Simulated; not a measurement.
## WSe2: stress against strain

WSe2 (2H layered, P6_3/mmc, 18.695 Å³/atom at rest, c along z) under a strain ε along c (axis z), the other axes held. PBEsol-D3(BJ) in a plane-wave DFT program (PAW, default set), 420 eV, 12×12×3 Γ-centred mesh, Fermi-Dirac smearing 0.05 eV; ions are relaxed within the symmetry of each cell. Stress is positive for a compressed cell.

Here s stands for strain and y for stress zz.

```
strain (%)  stress zz (GPa)
----------  ---------------
-1.20                  1.40
-0.60                  0.68
0.00                   0.01
0.60                  -0.58
1.20                  -1.16
3.00                      ?
```

The 5 complete rows are fitted with a straight line, y against s. Means: s 0, y 0.070. About the means, the sum of products is -3.8280 and the sum of squares of s is 3.6000; the slope is their ratio. Least squares gives y = 0.070 - 1.0633·s. Residuals (row less fit): 0.054, -0.028, -0.060, -0.012, 0.046; standard error 0.056 (degrees of freedom: 3). The slope gives the elastic constant C33 = 106 ± 3 GPa.

Task: Estimate the missing y (s = 3.00); what did the run itself give?

Result: y = 0.070 - 1.0633 × 3.0 = -3.120 GPa. The calculation gives -2.43 GPa, 0.690 GPa above the prediction (18.0 % of the range of y with this row included). The row lies outside the fitted rows, so this is an extrapolation. From the scatter of the fitted rows alone, a prediction at this place has a standard error of 0.109 GPa, so the miss is 6.3 times that.

One order more, fitted to all 11 runs of the series, follows each within 0.03, so the miss is the next term of a smooth law. Rows are the converged runs of the series near zero and its far end; series whose fitted rows scatter by over a few per cent of the range, as at a crossing or softening among them, aren't shown in this form. Most that stay on the fit to the last digits aren't either.
